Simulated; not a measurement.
A 65-atom cell of H interstitial started on an In–P bond (off its midpoint, much nearer P) in zinc-blende InP, charge +1, off equilibrium (a step of a relaxation). All values below come from PBE, PAW (plane waves to 420 eV). 2×2×2 shifted k-points, no spin polarisation. The relaxation began from host sites, with the In and P next to H pushed apart along their bond, and small random moves. Other starts of this defect can end lower.

```
65
Lattice="11.920 0.000 0.000 0.000 0.000 -11.920 0.000 11.920 0.000" Properties=species:S:1:pos:R:3 pbc="T T T"
In    -0.195     0.218     0.184
In    -0.003     2.979    -2.971
In     2.983     2.988    -0.002
In     2.942     0.000    -2.934
P      1.482     4.468    -1.493
P      1.494     1.489    -4.462
P      4.464     1.484    -1.488
P      4.477     4.476    -4.470
In     0.003     5.964    -0.007
In     0.020     8.893    -3.011
In     2.950     8.956    -0.049
In     2.978     5.967    -2.986
P      1.679    10.312    -1.679
P      1.490     7.456    -4.464
P      4.476     7.456    -1.487
P      4.462    10.432    -4.466
In     0.004    -0.003    -5.967
In     0.002     2.986    -8.947
In     2.971     2.980    -5.962
In     2.976     0.001    -8.932
P      1.498     4.469    -7.446
P      1.509     1.434   -10.441
P      4.468     1.482    -7.448
P      4.475     4.471   -10.437
In    -0.004     5.967    -5.957
In    -0.006     8.940    -8.933
In     2.974     8.941    -5.953
In     2.985     5.963    -8.947
P      1.497    10.435    -7.449
P      1.484     7.457   -10.430
P      4.469     7.451    -7.441
P      4.475    10.424   -10.434
In     5.965    -0.008     0.001
In     5.961     2.987    -2.986
In     8.949     2.982     0.000
In     8.936     0.007    -2.984
P      7.459     4.471    -1.491
P      7.452     1.486    -4.462
P     10.456     1.544    -1.489
P     10.428     4.467    -4.478
In     5.960     5.958     0.009
In     5.956     8.948    -2.982
In     8.941     8.936     0.008
In     8.947     5.965    -2.983
P      7.444    10.426    -1.495
P      7.444     7.444    -4.474
P     10.424     7.443    -1.491
P     10.430    10.423    -4.476
In     5.959     0.005    -5.968
In     5.967     2.984    -8.936
In     8.938     2.984    -5.952
In     8.939    -0.004    -8.932
P      7.441     4.470    -7.451
P      7.445     1.488   -10.423
P     10.427     1.496    -7.444
P     10.424     4.476   -10.433
In     5.958     5.952    -5.963
In     5.952     8.936    -8.938
In     8.944     8.936    -5.954
In     8.937     5.959    -8.948
P      7.451    10.437    -7.444
P      7.448     7.441   -10.430
P     10.428     7.455    -7.443
P     10.465    10.423   -10.382
H      1.052    10.923    -1.056
```

Question: Which atoms (counted from 1) feel the largest forces, and how much energy is released by the end of this relaxation?

Answer: 
```csv
atom,Fx,Fy,Fz,size (eV/Å)
H65,-10.12,9.80,10.05,17.30
P13,9.19,-10.49,-9.80,17.04
In4,1.22,1.06,-1.24,2.04
In11,0.81,-0.68,0.96,1.43
In1,-0.68,0.20,0.57,0.91
In10,-0.71,-0.10,-0.22,0.75
```
Relaxation lowers the energy by 2.87 eV.
